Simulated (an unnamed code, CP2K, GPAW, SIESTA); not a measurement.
**One structure in several programs: BaSrI₄ (R-3m, 6 atoms in the cell)**

Self-consistent single point.

```
CELL_PARAMETERS angstrom
      2.93501     1.69453     9.36382
     -2.93501     1.69453     9.36382
      0.00000    -3.38906     9.36382
ATOMIC_POSITIONS crystal
  Ba 0.00000 0.00000 0.00000
  Sr 0.50000 0.50000 0.50000
  I  0.62280 0.62280 0.62280
  I  0.37720 0.37720 0.37720
  I  0.87091 0.87091 0.87091
  I  0.12909 0.12909 0.12909
```

Shared settings, as the unnamed code writes them: kpoints.mp_grid.grid = 3 3 3; scf.occupations.method = fixed. Potentials and cutoffs stand in the table.

```json
[
 {"code": "SIESTA", "model": "LDA PW92, numerical atomic orbitals DZP, PseudoDojo LDA standard norm-conserving potentials (rewritten from UPF to PSML)", "pressure (GPa)": "-2.50", "largest force (eV/Å)": "0.032", "gap on the mesh (eV)": "3.134", "cutoff": "grid 350 Ry"},
 {"code": "CP2K", "model": "LDA (Pade form), GPW, DZVP-MOLOPT-SR-GTH basis, GTH-PADE potentials (GTH_POTENTIALS)", "pressure (GPa)": "-2.09", "largest force (eV/Å)": "0.033", "gap on the mesh (eV)": "3.454", "cutoff": "grid 500 Ry"},
 {"code": "unnamed code", "model": "LDA (PW92), PAW files made with PBE", "pressure (GPa)": "-2.48", "largest force (eV/Å)": "0.052", "gap on the mesh (eV)": "3.419", "cutoff": "420 eV"},
 {"code": "GPAW", "model": "LDA (Perdew-Wang 92), GPAW PAW datasets LDA (gpaw-data 1.0.1)", "pressure (GPa)": "-2.35", "largest force (eV/Å)": "0.042", "gap on the mesh (eV)": "3.419", "cutoff": "550 eV"}
]
```

Gaps are read on the mesh.

On the unnamed code's run: spin-orbit coupling is off.

The spread over the programs that give each value: pressure within 0.41 GPa; largest force within 0.020 eV/Å; gap on the mesh within 0.320 eV.

SIESTA and CP2K use small atom-centred bases, whose incompleteness enters pressures, forces and empty levels differently from a plane-wave cutoff. The unnamed code's pressure is given at a fixed set of plane waves, as the other plane-wave codes print theirs. In the gap, SIESTA (by 0.285) lies more than 0.12 eV from the median of the plane-wave programs.

The starting cell comes from a database of computed structures (which also holds hypothetical and non-ambient phases and stackings), without a prior relaxation at this level.

Keys are those of the unnamed code.
